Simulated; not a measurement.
System: BN (R3m, No. 160, 2 atoms in the cell; start mp-13150; another space group than a measured phase of this formula). Method: PBEsol (PAW).

Numerical settings: plane-wave cutoff 500 eV, 18×18×18 k mesh, gaussian smearing 0.02 eV, scalar-relativistic PAW data made under PBE.

Cell (relaxed at this level):

```yaml
crystal:
  lattice:
    - [1.25212, 0.72291, 3.49934]
    - [-1.25212, 0.72291, 3.49934]
    - [0.00000, -1.44582, 3.49934]
  atoms:
    - { symbol: B, position: [0.99962, 0.99962, 0.99962] }
    - { symbol: N, position: [0.33281, 0.33281, 0.33281] }
```

Q: Predict the band gap.

A: 
* **band gap**: 4.25 eV (on the SCF k mesh)

Note: the relaxation could not lower the start's symmetry, so the cell can be a saddle point above a distorted one; the cell has widely spaced layers and the level no dispersion term, so their spacing and the moduli can rest on weak binding.

The computed numbers hold no vibrational or temperature effects.

Cost on a shared machine: about 4 core-minutes (a rough figure).

A start named mp-… is a Materials Project structure, which need not be a measured phase.

The program is a first-principles code.
